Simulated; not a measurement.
Unnamed-code run on GeTe (R3m, 2 atoms in the cell): self-consistent single point.

Computed with PBE with spin-orbit coupling (plane waves, PAW; the unnamed code).

```
GeTe
1.0
    2.06852     1.19426     3.63341
   -2.06852     1.19426     3.63341
    0.00000    -2.38853     3.63341
Ge Te
1 1
Direct
  0.99223   0.99223   0.99223
  0.52878   0.52878   0.52878
```

Reference input (self-consistent single point, DFT, PBE, plane waves, default PAW files): kpoints.mp_grid.grid = 8 8 8; hamiltonian.xc = pbe; hamiltonian.pseudopotentials = {kind: paw} (the program's default PAW files); scf.occupations.method = fixed. This run's input differs from it in these lines:

Unnamed-code input:
```diff
@@ -13,2 +13,5 @@
   pseudopotentials: { kind: paw }
+magnetization:
+  noncollinear: true
+  spin_orbit: true
 scf:
```

Log, with long lists cut:

```
SCF iter   1: F=—  HF=-11277.909153 eV  |F-HF|=—  |Δ(HF+E_count)|=         —  Δρ=1.57e-2  dr2=1.05e-1  dr2_m=0.00e0 (ungated)  ethr=3.10e-3  |M|=0.00e0 ∫|m|=0.00e0 μB  |m|>n=0.0e0 m-floor=0.0e0 τ_xc=0.0e0  β_m=0.30  ⟨swp⟩=5.4  Hψ=9816  notcnv=0  defer=234
all-band conjugate gradients solve this SCF's bands
preconditioner: auto → none
   [... lines left out ...]
SCF iter   6: F=—  HF=-11277.905931 eV  |F-HF|=—  |Δ(HF+E_count)|=   1.98e-6  Δρ=3.58e-5  dr2=4.04e-7  dr2_m=0.00e0 (ungated)  ethr=2.18e-8  |M|=0.00e0 ∫|m|=0.00e0 μB  |m|>n=0.0e0 m-floor=0.0e0 τ_xc=0.0e0  β_m=0.60  ⟨swp⟩=2.0  Hψ=4122  notcnv=0  defer=260
SCF iter   7: F=-11277.905931 eV  HF=-11277.905931 eV  |F-HF|=1.47e-8  |Δ(HF+E_count)|=   2.71e-7  Δρ=7.74e-6  dr2=2.78e-8  dr2_m=0.00e0 (ungated)  ethr=3.33e-10  |M|=0.00e0 ∫|m|=0.00e0 μB  |m|>n=0.0e0 m-floor=0.0e0 τ_xc=0.0e0  ⟨swp⟩=14.1  Hψ=14699  notcnv=0
SCF 1 converged in 7 iterations: F = -11277.905931 eV  dr2 = 2.78e-8
Magnetization: |M| = 0.0000 μB,  M = (+0.0000, +0.0000, +0.0000) μB
Absolute magnetization: 0.0000 μB (∫|m|)
  site 0: m = (+0.0000, +0.0000, +0.0000) μB, |m| = 0.0000 μB  (R = 1.15 Å)
  site 1: m = (+0.0000, +0.0000, +0.0000) μB, |m| = 0.0000 μB  (R = 1.15 Å)
Free energy (F): -11277.905931 eV
Internal energy: -11277.905931 eV  (E = F + TS)
E sigma→0 (E₀):  -11277.905931 eV
Fermi energy:    9.519049 eV
--- Forces (eV/Å), atoms counted from 1 ---
  atom   1  Ge     0.00000000    -0.00000002     0.33880507
  atom   2  Te     0.00000000     0.00000002    -0.33881576
--- Stress (GPa, compression-positive) ---
        3.355718       0.000000       0.000000
        0.000000       3.355718       0.000000
        0.000000       0.000000       2.527690
  P = ⅓ Tr σ = 3.0797 GPa (30.797 kbar)
  The stress holds the Pulay correction. Without it, at fixed plane waves, as pw.x and ABINIT print it: P = 3.0527 GPa
```

The run converged in 7 iterations. Against the reference run the pressure hardly changes (3.01 to 3.08 GPa), the largest force moves little (0.340 to 0.339 eV/Å) and the gap on the mesh goes from 0.458 to 0.354 eV.

The starting cell comes from a database of computed structures (which also holds hypothetical and non-ambient phases and stackings), without a prior relaxation at this level. Its lattice was rescaled by a random factor within 2.5 % of one. With a pressure of about 3 GPa the cell is away from its equilibrium volume at this level. The unnamed code's pressure includes its estimate of the finite-basis (Pulay) stress.
